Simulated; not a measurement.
The parent structure is BPO$_{4}$ (space group I-4, No. 82; a = 4.379 Å, c = 6.667 Å).

It is then changed as follows: every lattice vector is shortened by 0.40 %, atoms relaxed at fixed cell.

Levels (PAW): PBEsol (420 eV, spin-orbit coupling left out); r2SCAN (500 eV, no SOC); HSE06 (420 eV, no spin-orbit coupling).

One geometry, relaxed with PBEsol, under each level:

```tsv
level	band gap	lowest conduction level above the VBM at special points	pressure
PBEsol	7.37 eV	Γ 7.37 eV; N 8.94 eV; S 9.06 eV; S₀ 9.06 eV	0.75 GPa
r2SCAN	?	?	?
HSE06	9.44 eV	Γ 9.44 eV; N 11.19 eV; S 11.25 eV	–
```

Q: Give the withheld r2SCAN results.

A: 
- r2SCAN, band gap: 8.19 eV
- r2SCAN, lowest conduction level above the VBM at special points: Γ 8.19 eV; N 9.96 eV; S 10.07 eV; S₀ 10.07 eV
- r2SCAN, pressure: -1.83 GPa

Single points use the geometry relaxed with PBEsol. Their cutoffs differ, which shifts pressures a little. The hybrid gap comes from the SCF mesh plus the semilocal run's edge points and a few special points and is an upper bound. The cells carry an imposed strain or load. No phonon test of stability was made.
